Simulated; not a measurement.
Consider CsPbF3 in the cubic perovskite structure (space group Pm-3m, No. 221; a = 4.8142 Å). Axes: x, y, z lie along the cube axes.

It is then changed as follows: biaxial strain +0.20 %, plane normal [001], relaxed out of plane (Cartesian); in-plane vectors clamped, the third vector and the atoms free.

Levels (PAW): PBEsol (420 eV, without spin-orbit coupling); PBEsol+SOC (420 eV, noncollinear with spin-orbit coupling).

The geometry is relaxed with PBEsol.

| Property | Result |
|---|---|
| PBEsol lowest conduction level above the VBM at special points | A 2.63 eV; X 3.07 eV; Z 3.09 eV; R 3.65 eV |
| PBEsol gap character | direct at A |

Question: Predict the electron mass, lowest conduction level above the VBM at special points and gap character from PBEsol+SOC.

Answer: The electron mass comes out as 0.33 mₑ (at A); the lowest conduction level above the VBM at special points becomes A 1.54 eV; X 2.84 eV; Z 2.85 eV; R 2.71 eV (PBEsol: A 2.63 eV; X 3.07 eV; Z 3.09 eV; R 3.65 eV); the gap character stays direct at A.

Single points use the geometry relaxed with PBEsol. Differences between runs with and without spin-orbit coupling are approximate. Spin-orbit coupling, missing from the scalar runs, can matter with Pb. Masses are band curvatures over ±0.01 Å⁻¹ around the edge. Stability against distortions was not tested. Many cubic perovskites are stable only at high temperature; tilts and polar distortions were not tested. k-point labels follow each cell's own Brillouin zone.
